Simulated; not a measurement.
**PBE-D3(BJ) against PBEsol-D3(BJ): TaS2, S → Se**

The reference is TaS2 in the CdI2 type structure (space group P-3m1, No. 164; a = 3.329 Å, c = 5.786 Å; layered, stacked along the Cartesian z axis).

(Cell as relaxed with PBE-D3(BJ).)

Levels (PAW, earlier PAW set): PBE-D3(BJ) (420 eV, spin-orbit coupling left out); PBEsol-D3(BJ) (420 eV, scalar-relativistic without spin-orbit coupling).

Each level relaxes its own structure.

```
base                 PBE-D3(BJ)  PBEsol-D3(BJ)
-------------------  ----------  -------------
volume per atom        18.52 Å³       17.30 Å³
lattice parameter a     3.329 Å        3.275 Å
band gap                   zero           zero
```

Modification: every S is replaced by Se; the structure is relaxed again.

```tsv
quantity	PBE-D3(BJ)	PBEsol-D3(BJ)
volume per atom	20.99 Å³	___
c/a ratio	1.785	___
```

### Question
What does PBEsol-D3(BJ) give?

### Answer

- volume per atom, PBEsol-D3(BJ): 19.62 Å³
- c/a ratio, PBEsol-D3(BJ): 1.760

PBE-D3(BJ)'s volume per atom lies 1.37 Å³ above PBEsol-D3(BJ)'s (7.0 %); PBE-D3(BJ)'s c/a ratio lies 0.025 above PBEsol-D3(BJ)'s. Neither level is exact; PBEsol-D3(BJ) is the comparison here, not a measurement.

No phonon test of stability was made. For TaSe2 in this form, whether it has been made was not checked. All final runs are without spin polarisation. An odd electron count without spin: TaSe2 and TaS2.
